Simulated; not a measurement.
Take Pb in the fcc (Cu type) structure (space group Fm-3m, No. 225; relaxed with 0.1 eV smearing) as the base.

```xyz
1
Lattice="0.0000 2.4671 2.4671 2.4671 0.0000 2.4671 2.4671 2.4671 0.0000" Properties=species:S:1:pos:R:3 pbc="T T T"
Pb     0.0000     0.0000     0.0000
```

Cartesian axes are those of the cell as printed.

Computed with PBEsol (PAW; 420 eV plane waves; spin-orbit coupling left out).

For the base:

The shortest interatomic distance comes out as 3.489 Å and the band gap comes out as zero.

One thing is altered: the cell is stretched by 1.00 % along z with no lateral relaxation; the atoms relax in the strained cell.

Q: Estimate the effect on the stress.

A: The stress (xx, yy, zz, yz, xz, xy; compression positive) is (-0.4, -0.4, -0.6, 0.0, 0.0, 0.0) GPa.

Q: What does the calculation give for the energy relative to the base after the change?

A: The energy goes up by 0.5 meV/atom.

Q: Predict the new shortest interatomic distance.

A: The shortest interatomic distance remains 3.489 Å.

Q: Estimate the effect on the band gap.

A: The band gap remains zero.

No phonon test of stability was made.
